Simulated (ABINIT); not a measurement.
Short convergence ladders for TiZn (P4mm, 2 atoms in the cell)

```
TiZn
1.0
    3.13312     0.00000     0.00000
    0.00000     3.13312     0.00000
    0.00000     0.00000     3.13312
Ti Zn
1 1
Direct
  0.50000   0.50000   0.51596
  0.00000   0.00000   0.00000
```

Base method: PBEsol, PAW (JTH v2.0 PBE PAW, files made for PBE) (plane waves; ABINIT).

Base settings: pseudos = [Ti.GGA_PBE-JTH.xml, Zn.GGA_PBE-JTH.xml]; ecut = 816 eV; pawecutdg = 1633 eV; pawxcdev = 0; ixc = -116133; occopt = 7; tsmear = 0.00367493 Ha; ngkpt = 4 4 4; nshiftk = 1; shiftk = 0 0 0.

The count of work is k-points × plane waves × bands × iterations; it is no time. 

**The cutoff for other potential files**

Level: DFT, PBEsol, plane waves, norm-conserving pseudopotentials (PseudoDojo nc-sr-04 PBEsol standard).

In this ladder: pseudos = [Ti.upf, Zn.upf]; pawecutdg = default; pawxcdev = default; ixc = default; nband = 22; potentials = PseudoDojo nc-sr-04 PBEsol standard.

The second cell is the first with its lattice scaled by 0.98.

The mesh stays at the base's, so the ladder's end is converged at best in this setting alone.

Only quantities that move along the ladder and can be compared are tabulated.

| ecut | free energy less the last step's (meV/atom) | energy of the compressed cell less the first (meV/atom) | pressure (GPa) | largest difference of a force vector from the last step's (eV/Å) | count of work / last |
|---|---|---|---|---|---|
| 517 eV | 31161.55 | -245.84 | -1167.69 | 0.077 | 0.093 |
| 626 eV | 8952.66 | 64.97 | -494.65 | 0.165 | 0.12 |
| 789 eV | 825.54 | 4.62 | -80.69 | 0.018 | 0.19 |
| 980 eV | 14.30 | 2.25 | -5.84 | 0.000 | 0.26 |
| 1143 eV | 0.57 | 2.37 | -3.26 | 0.000 | 0.33 |
| 1361 eV | 0.35 | 2.37 | -3.26 | 0.000 | 0.46 |
| 1714 eV | 0.17 | 2.37 | -3.26 | 0.000 | 0.65 |
| 2286 eV | 0.00 | 2.36 | -3.26 | 0.000 | 1.0 |

Coarsest ecut that holds the free energy within 1 meV/atom of the last step, with all finer ones: 1143 eV, at 0.33 of the last step's count of work; the step before is off by 14 meV/atom.

Coarsest ecut that holds the energy of the compressed cell less the first within 0.5 meV/atom of the last step, with all finer ones: 980 eV, at 0.26 of the last step's count of work; the step before is off by 2.3 meV/atom.

Coarsest ecut that holds the forces within 0.02 eV/Å of the last step, with all finer ones: 789 eV, at 0.19 of the last step's count of work; the step before is off by 0.17 eV/Å.

The energy difference between the two cells stays within 1 meV/atom of the last step's from 980 eV on, the total only from 1143 eV on: much of the error is common to both cells and cancels.

At the lowest cutoff the pressure lies 1160 GPa under the last step's, the usual sign of Pulay stress in an incomplete plane-wave basis.

**The density cutoff**

The second cell is the first with its lattice scaled by 0.98.

The mesh stays at the base's, so the ladder's end is converged at best in this setting alone.

Only quantities that move along the ladder and can be compared are tabulated.

| pawecutdg | free energy less the last step's (meV/atom) | energy of the compressed cell less the first (meV/atom) | pressure (GPa) |
|---|---|---|---|
| 816 eV | 1.03 | 3.62 | -3.20 |
| 1020 eV | 0.56 | 4.28 | -3.15 |
| 1225 eV | 0.33 | 3.88 | -3.13 |
| 1633 eV | 0.06 | 4.10 | -3.11 |
| 2041 eV | 0.06 | 4.08 | -3.10 |
| 3265 eV | 0.00 | 4.00 | -3.13 |

Coarsest pawecutdg that holds the pressure within 0.05 GPa: not settled: the last two steps still differ by 0.03 GPa, over half the tolerance, so the ladder does not show it.

State of the energy of the compressed cell less the first at the end of the ladder: still drifting one way, by 0.10 meV/atom over the last two steps, so the last step is no safe reference.

Coarsest pawecutdg that holds the free energy within 0.5 meV/atom of the last step, with all finer ones: 1225 eV; the step before is off by 0.56 meV/atom.

The energy difference between the two cells stays within 1 meV/atom of the last step's from 816 eV on, the total only from 1020 eV on: much of the error is common to both cells and cancels.

On the base run: the starting cell comes from a database of computed structures (which also holds hypothetical and non-ambient phases and stackings), without a prior relaxation at this level. Its lattice was rescaled by up to half a per cent. One atom was moved a little off its site on purpose. Spin polarisation is off. The potentials were made for another functional than the one used. In the base run, with a pressure of about -3 GPa the cell is away from its equilibrium volume at this level. Without a gap this mesh is coarse (it stands for a supercell whose shortest vector is 13 Å).
